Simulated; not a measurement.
Effect of tensor shear ε_yz = −0.62 % on SnO

Take SnO in the litharge type structure (space group P4/nmm, No. 129; a = 3.836 Å, c = 4.757 Å; layered, stacked along the Cartesian z axis) as the base. Axes: x, y, z lie along a, b, c of the conventional cell.

The change: a pure shear with ε_yz = ε_zy = -0.0062, atoms relaxed at fixed cell.

Computed with PBE-D3(BJ), scalar-relativistic without spin-orbit coupling, earlier PAW set. Γ-centred 12×12×10 mesh, Fermi–Dirac width 0.05 eV.

The volume per atom remains 17.50 Å³ and the space group becomes P2_1/m (No. 11) (base: P4/nmm (No. 129)). The shortest interatomic distance is nearly the same (2.241 Å against 2.239 Å) and the energy is nearly the same. The pressure (mean of the normal stresses, compression positive) remains 0.0 GPa and the band gap stays zero. The largest internal atomic displacement amounts to 0.011 Å and the stress (xx, yy, zz, yz, xz, xy; compression positive) comes out as (0.0, 0.0, 0.0, 0.4, 0.0, 0.0) GPa (rough).

Final structure:

```
SnO
1.0
    3.83618     0.00000     0.00000
    0.00000     3.83618    -0.02378
    0.00000    -0.02950     4.75736
Sn O
2 2
Direct
  0.50000   0.00284   0.24344
  0.00000   0.49716   0.75656
  0.00000   0.00050   0.99999
  0.50000   0.49950   0.00001
```

Without a gap, meshes like the base's 12×12×10 leave anisotropic stresses uncertain by several tenths of a GPa, and small strain energies with them. The cells carry an imposed strain or load. Stability against distortions was not tested. All final runs are without spin polarisation. The zero or small gap of SnO can change with the level of theory.
